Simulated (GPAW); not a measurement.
GPAW is run on SrPd₂ (Fd-3m, 6 atoms in the cell), and the run fails. The aim is a self-consistent single point with DFT PBEsol, plane waves, GPAW PAW datasets PBEsol (made by gpaw-setup).

Cell that was meant: a = 5.5338 Å, b = 5.5338 Å, c = 5.5338 Å, α = 60.00°, β = 60.00°, γ = 60.00°.

Part of the input:

```python
from ase import Atoms
from ase.units import GPa
from gpaw import GPAW, PW

atoms = Atoms(['Sr', 'Sr', 'Pd', 'Pd', 'Pd', 'Pd'],
              cell=[[0.000000, 3.913000, 3.913000],
[...]
calc = GPAW(mode=PW(600),
            xc='PBEsol',
            kpts=(5, 5, 5),
            occupations={'name': 'cold', 'width': 0.1},
            nbands=-14,
            symmetry={'symmorphic': False, 'tolerance': 0.0005},
            maxiter=120,
```

The program printed (abridged):

```
Input parameters:
  kpts: [5 5 5]
  maxiter: 120
  mode: {ecut: 600.0,
         name: pw}
  nbands: -14
  occupations: {name: cold,
                width: 0.1}
  symmetry: {symmorphic: False,
             tolerance: 0.0005}
  xc: PBEsol

species:
  Sr:
    name: Strontium
    Z: 38.0
    valence: 10
    core: 28
    charge: 0.0
    file: Sr.PBEsol.gz

    # Using partial waves for Sr as LCAO basis

  Pd:
    name: Palladium
    Z: 46.0
    valence: 16
    core: 30
    charge: 0.0
    file: Pd.PBEsol.gz

    # Using partial waves for Pd as LCAO basis

Reference energy: -721531.572033  # eV

Spin-paired calculation

Convergence criteria:
 Maximum [total energy] change in last 3 cyles: 0.0005 eV / valence electron
 Maximum integral of absolute [dens]ity change: 0.0001 electrons / valence electron
 Maximum integral of absolute [eigenst]ate change: 4e-08 eV^2 / valence electron
 Maximum number of scf [iter]ations: 120

Symmetries present (total): 48
Symmetries with fractional translations: 24
125 k-points: 5 x 5 x 5 Monkhorst-Pack grid
10 k-points in the irreducible part of the Brillouin zone
       k-points in crystal coordinates                weights
   0:     0.00000000    0.00000000    0.00000000          1/125
   1:     0.20000000    0.20000000    0.00000000          6/125
   2:     0.20000000    0.20000000    0.20000000          8/125
   [... 7 lines left out ...]

Wave functions: Plane wave expansion
  Cutoff energy: 600.000 eV
  Number of coefficients (min, max): 3991, 4023
  Pulay-stress correction: 0.000000 eV/Ang^3 (de/decut=0.000000)

Traceback (most recent call last):
   [... frames left out ...]
ValueError: Unknown occupation number object name: cold
```

Q: From the messages shown, name the fault and mend the input.

A: The fault is the value 'cold' given for the name of the occupations: the program knows no smearing scheme of this name. To fix it, use a name that the program knows: 'marzari-vanderbilt' for cold smearing, or another scheme such as Fermi–Dirac, as below. The program stopped before any SCF iteration.

An input that runs soundly differs in these lines (not the only fix; some lines may just follow from the change or write a value another way):
```diff
-from gpaw import GPAW, PW
+from gpaw import GPAW, PW, FermiDirac
-            occupations={'name': 'cold', 'width': 0.1},
+            occupations=FermiDirac(0.1),
```

With that input, the run converged in 23 iterations: free energy E − TS (from the program's reference atoms) -25.8304 eV; Fermi level (on the code's own zero) 8.19 eV; pressure -1.29 GPa (DFT PBEsol, plane waves, GPAW PAW datasets PBEsol (made by gpaw-setup)).

On the sound input: the starting cell comes from a database of published, mostly measured structures (it also holds non-ambient and calculated ones), without a prior relaxation at this level. Spin polarisation is off.
